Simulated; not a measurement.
Consider the following.

```
CELL_PARAMETERS angstrom
     -2.53151     2.53151     5.17461
      2.53151    -2.53151     5.17461
      2.53151     2.53151    -5.17461
ATOMIC_POSITIONS crystal
  Zr 0.25000 0.75000 0.50000
  Zr 0.75000 0.25000 0.50000
  Zr 0.00000 0.00000 0.00000
  Hf 0.50000 0.50000 0.00000
  O  0.60051 0.60051 0.49938
  O  0.10114 0.10114 0.50062
  O  0.84940 0.84940 0.49826
  O  0.35114 0.35114 0.50174
  O  0.64886 0.15060 0.00000
  O  0.15060 0.64886 0.00000
  O  0.89886 0.39949 0.00000
  O  0.39949 0.89886 0.00000
```

No spin polarisation.

Computed with PBEsol/PAW, no spin-orbit coupling. k-mesh 9×9×9 (Γ-centred); smearing 0.05 eV (Fermi–Dirac).

**Question.** Predict the band gap and gap character.

**Answer.** 
- Band gap = 4.11 eV
- Gap character (in this cell's own zone, which can be folded) = indirect, S₀–Γ (33 % along) → Γ

Each cell is one ordered arrangement of few atoms, which overstates ordering effects compared with a random alloy. With Hf present, leaving out spin-orbit coupling can change the band edges. Whether these cells are dynamically stable was not tested. The cell was made from HfO2 by this change: x(Zr) = 0.75, 12 atoms, I-42m.
